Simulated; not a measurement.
# Response to strain in CaMg2Bi2

The parent structure is CaMg₂Bi₂ (space group P-3m1, No. 164).

```xyz
5
Lattice="4.7347 0.0000 0.0000 -2.3673 4.1003 0.0000 0.0000 0.0000 7.5977" Properties=species:S:1:pos:R:3 pbc="T T T"
Ca     0.0000     0.0000     0.0000
Mg     2.3673     1.3668     2.8194
Mg     0.0000     2.7336     4.7783
Bi     0.0000     2.7336     1.8015
Bi     2.3673     1.3668     5.7962
```

Cartesian axes are those of the cell as printed.

Strains are applied to the cell and any free atomic positions relax.

The values are results of Kohn–Sham DFT with the PBEsol functional, run with PAW and 420 eV plane waves, scalar-relativistic without spin-orbit coupling, not measurements.

Notes on the quantities. energy relative to the base: free energy F; pressure: mean of the normal stresses, compression positive.

| change | volume per atom | energy relative to the base | band gap | pressure |
|---|---|---|---|---|
| base | 29.50 Å³ | 0 meV/atom | 0.52 eV | 0.00 GPa |
| isotropic strain −0.51 % | 29.05 Å³ | +0.8 meV/atom | 0.58 eV | 0.60 GPa |
| uniaxial strain ε_zz = −5.91 % | 27.76 Å³ | +22 meV/atom | 0.26 eV | 2.45 GPa |
| uniaxial strain ε_zz = −2.78 % | 28.68 Å³ | +4.6 meV/atom | 0.45 eV | 1.05 GPa |

With Bi present, leaving out spin-orbit coupling can change the band edges. No phonon test of stability was made.
